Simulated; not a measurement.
**Point-defect migration in bcc Mo**

Some mobile defects of bcc Mo. All values below come from PBE, PAW (plane waves to 420 eV).

Barriers are those of the lowest checked hop between equivalent sites, from the lowest site run (climbing-image NEB, static, fixed cells, no finite-size terms; on the finer meshes named, energies are single points at the band's geometries). One hop need not carry long-range diffusion, and untried routes could be lower. Saddle orders were checked for a part of the study's bands only and are not shown. Vacancies start on their lattice site; split forms were not set up.

| Defect | Route | Hop (Å) | Direction in the unit cell | Neighbours at the saddle | Cell | Barrier (eV) |
|---|---|---|---|---|---|---|
| interstitial F, charge 0 | F moves farthest | 1.19 | (-0.27, 0.27, 0.00) | 2 Mo at 2.00, Mo at 2.02, 2 Mo at 2.39 Å | 36 sites, 3×3×5 shifted | 0.38 |
| interstitial C, charge 0 | C moves farthest | 1.58 | (0.00, 0.00, -0.50) | 4 Mo at 1.99 Å | 36 sites, 3×3×5 shifted | 1.26 |
| interstitial N, charge 0 | N moves farthest | 1.58 | (0.00, 0.00, -0.50) | 4 Mo at 1.95 Å | 36 sites, 3×3×5 shifted | ? |
| interstitial P, charge 0 | P moves farthest | 2.21 | (0.49, -0.49, 0.00) | Mo at 2.16, 2 Mo at 2.23, Mo at 2.47, Mo at 2.52 Å | 36 sites, 3×3×5 shifted | 0.82 |
| Mo vacancy, charge 0 | a nearby Mo jumps into the vacancy | 2.70 | (-0.49, -0.49, 0.49) | 2 Mo at 2.66, Mo at 2.68, 2 Mo at 2.72, Mo at 2.75, 3 Mo at 3.23 Å | 36 sites, 3×3×5 shifted | 1.15 |

Task: Some entries are withheld; supply them.

Result: 
- interstitial N, charge 0, Barrier (eV): 0.66
